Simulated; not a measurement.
Here is the system:

```
CELL_PARAMETERS angstrom
      0.00000     2.73525     2.73525
      2.73525     0.00000     2.73525
      2.73525     2.73525     0.00000
ATOMIC_POSITIONS crystal
  Al 0.00000 0.00000 0.00000
  P  0.75000 0.75000 0.75000
```

The numbers are results of PBEsol with spin-orbit coupling, rigid bands (plane waves, PAW), not measurements. Geometry: cell and atoms relaxed with PBEsol.

**Question.** What conductivity effective mass do dilute electrons have at 300 K?

**Answer.** 0.33 mₑ.

**Question.** Predict the hole conductivity mass (n e² τ/σ) at 300 K, by direction if it differs.

**Answer.** 0.68 mₑ.

**Question.** And the band gap?

**Answer.** 1.43 eV at this level; semilocal functionals usually fall short of the measured gap.

Rigid bands, one relaxation time for all states, no polarons.
